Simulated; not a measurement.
Base system: AlP in the zinc blende structure (space group F-43m, No. 216; a = 5.508 Å). Axes: x, y, z lie along the cube axes.

Method: PBE (plane waves to 420 eV, PAW, without spin-orbit coupling).

A first run, uniaxial strain ε_yy = −0.66 %, gives secant values C11 ≈ 130 GPa and C12 ≈ 63 GPa from its stress. A second run applies uniaxial stress, 2 GPa tension along z.

What does linear elasticity predict for Young's modulus in the second run, and what does the run give?

Linear elasticity: (C11 − C12)(C11 + 2 C12)/(C11 + C12) = 89 GPa. The run gives 90 GPa; any difference comes from nonlinear terms at these strains and numerical noise.

Stability under load was not tested beyond the relaxation.

The program is a code for electronic structure.
